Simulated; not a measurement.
Consider BeRh in the CsCl type structure (space group Pm-3m, No. 221; a cell from a computed database, its experimental status unchecked; relaxed with 0.1 eV smearing).

```
CELL_PARAMETERS angstrom
      2.75342     0.00000     0.00000
      0.00000     2.75342     0.00000
      0.00000     0.00000     2.75342
ATOMIC_POSITIONS crystal
  Be 0.00000 0.00000 0.00000
  Rh 0.50000 0.50000 0.50000
```

Cartesian axes are those of the cell as printed.

All numbers come from PBEsol, spin-orbit coupling left out.

Before the change:

| Property | Value |
|---|---|
| Pressure | 0.0 GPa |

One thing is altered: biaxial strain +3.53 %, plane normal [001], relaxed out of plane (Cartesian); in-plane vectors clamped, the third vector and the atoms free.

Task: What does the calculation give for the pressure after the change?

Result: The pressure (mean of the normal stresses, compression positive) goes from zero to -9.3 GPa.

Task: How does this affect the ratio −ε⊥/ε∥?

Result: The ratio −ε⊥/ε∥ comes out as 0.59.

Stability against distortions was not tested. All final runs are without spin polarisation.
